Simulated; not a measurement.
Consider Ag$_{2}$S in the anti-fluorite structure (space group Fm-3m, No. 225; a = 6.191 Å; a model cell, its experimental status unchecked). Axes: x, y, z lie along the cube axes.

Computed with an electronic-structure code, r2SCAN, PAW, cutoff 500 eV, no spin-orbit coupling.

Strains are applied to the cell and any free atomic positions relax; under biaxial strain the out-of-plane vector relaxes too; under stress the whole cell relaxes.

One change was made to it. Results:

The energy increases by 20 meV/atom; the shortest interatomic distance increases by 0.033 Å, from 2.681 Å to 2.714 Å; the band gap is still zero.

Problem. Name the change that was made.
A. uniaxial strain ε_zz = −1.32 %
B. biaxial strain −1.95 %, plane normal [110], relaxed out of plane
C. uniaxial stress, 3 GPa tension along x

Solution. C, uniaxial stress, 3 GPa tension along x. For comparison, the energy relative to the base in the other runs: uniaxial strain ε_zz = −1.32 % gives +0.9 meV/atom; biaxial strain −1.95 %, plane normal [110], relaxed out of plane gives +3.3 meV/atom.

A case with no gap was solved on a k-mesh chosen for an insulator, which is coarse for it. Stability under load was not tested beyond the relaxation. The final runs are not spin-polarised. Gaps under 0.05 eV, about the width of the smearing, are given as zero. This is not the structure that Ag2S has at room temperature and ambient pressure. The zero or small gap of Ag2S can change with the level of theory.
